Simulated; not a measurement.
KI, response to strain

Take KI in the rock salt structure (space group Fm-3m, No. 225; a = 7.1824 Å) as the base. Axes: x, y, z lie along the cube axes.

Strains are applied to the cell and any free atomic positions relax; under biaxial strain the out-of-plane vector relaxes too.

The values are results of an electronic-structure code, PBE, PAW, cutoff 420 eV, no spin-orbit coupling, not measurements.

Notes on the quantities. pressure: mean of the normal stresses, compression positive.

```csv
case,shortest interatomic distance,pressure,out-of-plane strain
base,359.1 pm,0.00 GPa,–
"biaxial strain −3.00 %, plane normal [001], relaxed out of plane",348.3 pm,0.67 GPa,+0.98 %
"biaxial strain −2.50 %, plane normal [001], relaxed out of plane",350.1 pm,0.54 GPa,+0.81 %
"biaxial strain −2.00 %, plane normal [001], relaxed out of plane",351.9 pm,0.41 GPa,+0.65 %
"biaxial strain −1.50 %, plane normal [001], relaxed out of plane",353.7 pm,0.30 GPa,+0.48 %
"biaxial strain −1.00 %, plane normal [001], relaxed out of plane",355.5 pm,0.19 GPa,+0.32 %
"biaxial strain +0.50 %, plane normal [001], relaxed out of plane",___,___,___
"biaxial strain +1.50 %, plane normal [001], relaxed out of plane",357.4 pm,-0.24 GPa,-0.48 %
"biaxial strain +2.00 %, plane normal [001], relaxed out of plane",356.9 pm,-0.31 GPa,-0.63 %
"biaxial strain +2.50 %, plane normal [001], relaxed out of plane",356.3 pm,-0.37 GPa,-0.78 %
```

Problem. Some entries are withheld; estimate them.

Solution. 
- biaxial strain +0.50 %, plane normal [001], relaxed out of plane, shortest interatomic distance: 358.5 pm
- biaxial strain +0.50 %, plane normal [001], relaxed out of plane, pressure: -0.09 GPa
- biaxial strain +0.50 %, plane normal [001], relaxed out of plane, out-of-plane strain: -0.16 %

Whether these cells are dynamically stable was not tested.
